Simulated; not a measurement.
Seebeck coefficient (μV/K, mean over directions) of p-type CdCl2 (R-3m) against carrier density, PBEsol+D3BJ, rigid bands. Computed gap 3.42 eV; densities at which minority carriers matter at this gap, or further valleys turn the trend, are left out. Conductivity mass 1.46 mₑ (harmonic mean over directions), N_v = 9.6e20 cm⁻³ at 300 K.

```tsv
hole density	300 K	500 K
1e16 cm⁻³	1179	(withheld)
1e17 cm⁻³	981	1033
1e18 cm⁻³	(withheld)	835
3e18 cm⁻³	688	740
1e19 cm⁻³	584	637
3e19 cm⁻³	489	542
1e20 cm⁻³	386	438
3e20 cm⁻³	291	344
1e21 cm⁻³	(withheld)	242
```

Question: Some entries are withheld; supply them.

Answer: 
- 1e16 cm⁻³, 500 K: 1232
- 1e18 cm⁻³, 300 K: 782
- 1e21 cm⁻³, 300 K: 190

Rigid bands with a gap fixed in temperature, one relaxation time for all states, no polarons or phonon drag, and whether or not such doping can be reached. Spin-orbit coupling is left out; where it splits the top of the valence band, N_v and the p-type Seebeck coefficient come out somewhat high without it. Geometry: cell and atoms relaxed with PBEsol+D3(BJ).

Formula and space group known from diffraction (Crystallography Open Database), not checked to be the room-temperature form: CdCl2 (R-3m).
